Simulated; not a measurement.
A junction of InP and CdS (zinc blende or diamond type) with the (110) plane, the lattice of Ge, plain interfaces has a valence offset of -1.05 eV and a conduction offset of -0.27 eV (CdS less InP; cell of 7/7 layers).

Plane-wave PAW runs of the program at 420 eV without spin–orbit coupling: superlattices relaxed at PBE give the line-up of the potential, and HSE06 the edges of the strained bulks, on coarser meshes and at the points of PBE's edges. Conduction edges are the lowest valleys, and lattices are PBE's, which mostly lie over measured ones. Materials are held in the type named, stable or not, and perovskites are cubic and untilted by symmetry.

The pair is picked from cases where an offset moves by 0.05 eV or more; larger jumps than 0.2 eV per 1 % of strain, or 0.6 eV, are left out as doubtful line-ups.

Q: How do they change on going to the lattice of InP, all else kept?

A: The valence offset moves by +0.11 eV to -0.94 eV, and the conduction offset moves by +0.15 eV to -0.12 eV.
